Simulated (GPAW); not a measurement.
A self-consistent single point of a sheet of TiS2 (3 atoms in the cell) with GPAW.

Method: PBE, GPAW PAW datasets PBE (gpaw-data 1.0.1) (plane waves; GPAW).

```xyz
3
Lattice="3.4237 0.0000 0.0000 -1.7119 2.9651 0.0000 0.0000 0.0000 16.7837" Properties=species:S:1:pos:R:3 pbc="T T T"
Ti    -0.0011    -0.0127     8.4296
S      0.0120     1.9587     9.7727
S      1.7010     1.0190     6.9733
```

Reference input (self-consistent single point, DFT PBE, plane waves, GPAW PAW datasets PBE (gpaw-data 1.0.1)): mode = pw; ecut = 850 eV; xc = PBE; kpts = 8 8 1; mesh shift (steps) = 0 0 0; occupations.name = methfessel-paxton; occupations.width = 0.136 eV; occupations.order = 0; nbands = -9; convergence.density = 1e-05 e/electron; symmetry.symmorphic = false; symmetry.tolerance = 0.0005. This run's input differs from it in these lines:

```diff
@@ -15,3 +15,3 @@
             xc='PBE',
-            kpts={'size': (8, 8, 1), 'gamma': True},
+            kpts={'size': (6, 6, 1), 'gamma': True},
             occupations={'name': 'methfessel-paxton', 'width': 0.136, 'order': 0},
```

Log, with long lists cut:

```
     iter     time        total  log10-change:
                         energy   eigst   dens
iter:   1 --:--:--   -19.572624
iter:   2 --:--:--   -19.338040   -0.89  -1.12
iter:   3 --:--:--   -18.847398   -1.61  -1.16
iter:   4 --:--:--   -18.792665   -2.47  -1.34
iter:   5 --:--:--   -18.888867   -1.27  -1.40
iter:   6 --:--:--   -18.828250   -2.17  -1.57
iter:   7 --:--:--   -18.747681   -2.22  -1.62
iter:   8 --:--:--   -18.741946   -2.31  -1.93
iter:   9 --:--:--   -18.740349c  -3.73  -2.50
iter:  10 --:--:--   -18.740274c  -4.62  -2.75
iter:  11 --:--:--   -18.740156c  -4.58  -2.78
iter:  12 --:--:--   -18.740147c  -5.26  -2.89
iter:  13 --:--:--   -18.740126c  -5.14  -2.92
   [... 2 lines left out ...]
iter:  16 --:--:--   -18.740042c  -6.11  -3.94
iter:  17 --:--:--   -18.740042c  -7.01  -4.13
iter:  18 --:--:--   -18.740043c  -6.81  -4.17
iter:  19 --:--:--   -18.740046c  -7.12  -4.17
iter:  20 --:--:--   -18.740045c  -7.50c -4.54
iter:  21 --:--:--   -18.740044c  -8.08c -4.83
iter:  22 --:--:--   -18.740045c  -8.36c -4.82
iter:  23 --:--:--   -18.740044c  -8.76c -4.99
iter:  24 --:--:--   -18.740044c  -9.19c -5.02c
Converged after 24 iterations.

Dipole moment: (0.044712, 0.226932, 0.024027) |e|*Ang

Energy contributions relative to reference atoms: (reference = -44939.254077)

Kinetic:        +20.805555
Potential:      -23.551343
External:        +0.000000
XC:             -16.320014
Entropy (-ST):   -0.008661
Local:           +0.330088
SIC:             +0.000000
--------------------------
Free energy:    -18.744375
Extrapolated:   -18.740044

Showing only first 2 kpts
 Kpt  Band  Eigenvalues  Occupancy
  0    10     -1.91249    1.57367
  0    11     -1.85913    1.19012
  0    12     -1.44711    0.00005
  0    13     -1.42610    0.00002

  1    10     -2.78483    2.00000
  1    11     -2.74758    2.00000
  1    12     -1.31830    0.00000
  1    13     -0.60964    0.00000

Fermi level: -1.83599

Gap: 0.087 eV
Transition (v -> c):
   [... lines left out ...]
Direct gap: 0.412 eV
Transition at: (s=0, k=0, n=11, [0.00, 0.00, 0.00])
Energy (eV): -18.740044

Forces in eV/Ang:
  0 Ti    0.02318   -0.04409   -0.77795
  1 S    -0.08665    0.16818    0.65078
  2 S     0.06359   -0.12360    0.12546

Stress tensor:
    -0.001328    -0.000422     0.001232
    -0.000422    -0.002729    -0.002394
     0.001232    -0.002394    -0.003815
Stress (GPa, Voigt): [-0.2128 -0.4372 -0.6112 -0.3835  0.1974 -0.0676]
```

The run converged in 24 iterations. GPAW prints stress with tension positive. Against the reference run the free energy goes up by 6.1 meV/atom and the largest force moves little (0.779 to 0.780 eV/Å).

The starting cell was generated: these elements placed on a structure prototype, without a prior relaxation; it need not be a known phase or ordering of this composition. Its atoms were displaced at random. Spin polarisation is off, so a magnetic state, if there is one, cannot be reached. The log's line on a gap gives a spacing of levels on this mesh, which the program prints for metals too.

Cost on one core of a shared machine: roughly 50 s.
